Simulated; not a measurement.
# How far PBE and PBEsol part for TaAs, pressure 4.2 GPa

Base system: TaAs (space group I4_1md, No. 109; a = 3.463 Å, c = 11.733 Å).

(Cell as relaxed with PBE.)

Levels (PAW): PBE (420 eV, scalar-relativistic without spin-orbit coupling); PBEsol (420 eV, no spin-orbit coupling).

Each level relaxes its own structure.

```csv
base,PBE,PBEsol
volume per atom,17.59 Å³,17.02 Å³
lattice parameter a,3.463 Å,3.429 Å
band gap,zero,zero
```

One thing is altered: a hydrostatic pressure of 4.2 GPa.

```json
[
 {"quantity": "c/a ratio", "PBE": "3.373", "PBEsol": "3.364"},
 {"quantity": "volume per atom", "PBE": "17.19 Å³", "PBEsol": "16.66 Å³"}
]
```

PBE's c/a ratio lies 0.009 above PBEsol's; PBE's volume per atom lies 0.53 Å³ above PBEsol's (3.2 %). Neither level is exact; PBEsol is the comparison here, not a measurement.

With Ta present, leaving out spin-orbit coupling can change the band edges. Load acts through the strain it causes; cell and atoms are relaxed under it. Whether these cells are dynamically stable was not tested. All final runs are without spin polarisation. TaAs is a Weyl semimetal, so its zero gap is a property of the material.
